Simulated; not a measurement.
ZnO (P6_3mc), PBE with spin-orbit coupling, rigid bands run with an electronic-structure code: N_c = 1.62e18 cm⁻³ at 300 K and an electron conductivity mass of 0.167 mₑ.

Problem. For 1e16 electrons per cm³ at 300 K, place the Fermi level, estimate the Seebeck coefficient of a parabolic band with constant τ, and give mobility and conductivity for τ = 5 fs.

Solution. The level lies k_BT ln(N_c/n) = 0.132 eV below the conduction-band minimum. S ≈ −(k_B/e)[ln(N_c/n) + 5/2] = -654 μV/K, against -649 μV/K from the full bands (mean over directions). μ = eτ/m = 52.7 cm²/(V·s) and σ = neμ = 0.0844 S/cm. τ is assumed, not computed.

Band transport and this doping are assumed; polarons and phonon drag are left out. Geometry: cell and atoms relaxed with PBEsol.
